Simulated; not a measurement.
System: interstitial In in silicon (charge state +1). The step: several atoms move together, Si the farthest; the atom moves 1.41 Å along (0.15, 0.15, 0.15) of the unit cell; at the start the In atom holds a host Si site and a host atom stands off its site; at the end the In atom holds a host Si site and a host atom stands off its site; the moving atom starts with neighbours In at 2.44; 3 Si at 2.33 Å and ends with In at 2.51; 3 Si at 2.61, 3 Si at 2.61, 2 Si at 3.00, Si at 3.01 Å. DFT values are from the program (plane-wave PAW, 420 eV unless said) in a cell of 64 host sites, spin-restricted, static, with no finite-size correction. The charge state is imposed; whether it is stable for some Fermi level was not computed. Sites that were not tried may lie lower. For the PBE band: the program found a first-order saddle point.

```
Level                                                                           Forward barrier (eV)  Cost of the band or of the saddle's single point
------------------------------------------------------------------------------  --------------------  ------------------------------------------------
PBE, a 2×2×2 k-point mesh shifted by half a step, band relaxed                                  0.42            about 40 core-minutes (a rough figure)
PBE, a 3×3×3 k-point mesh shifted by half a step, same geometries                               0.42                            roughly 3 core-minutes
r2SCAN at 500 eV, a 2×2×2 k-point mesh shifted by half a step, same geometries                  0.59                          roughly 110 core-seconds
```

The program is an electronic-structure code.
